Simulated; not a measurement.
# ZrB2 with two functionals, Li interstitial (started about 1.8 Å from the nearest host atom)

Base system: a 12-atom supercell of ZrB2 (space group P6/mmm, No. 191; a = 3.171 Å, c = 3.541 Å) at its relaxed geometry.

(Cell as relaxed with PBE.)

Levels (PAW): PBE (420 eV, no SOC); r2SCAN (500 eV, no spin-orbit coupling).

Each level relaxes its own structure. The site row counts only boron neighbours; Li also sits between two Zr atoms, 1.88 Å away with PBE.

Perturbation: a neutral Li interstitial (started 1.77 Å from the nearest host atom), atoms relaxed at fixed cell, starting from a slightly rattled geometry.

```csv
quantity,PBE,r2SCAN
final site of the added atom,6 B at 1.71–2.19 Å,___
pressure,20.1 GPa,___
largest displacement of a host atom from its site in the perfect cell,0.25 Å,___
```

**Question.** Predict the r2SCAN column.

**Answer.** 
- final site of the added atom, r2SCAN: 6 B at 1.72–2.16 Å
- pressure, r2SCAN: 19.7 GPa
- largest displacement of a host atom from its site in the perfect cell, r2SCAN: 0.24 Å

Both levels put the added atom in the same kind of site, with slightly different Li–B distances; PBE's pressure lies 0.4 GPa above r2SCAN's. Neither level is exact; r2SCAN is the comparison here, not a measurement.

In so small a cell the defect repeats every few ångströms: this is an ordered compound, not a dilute defect. The final runs are not spin-polarised.
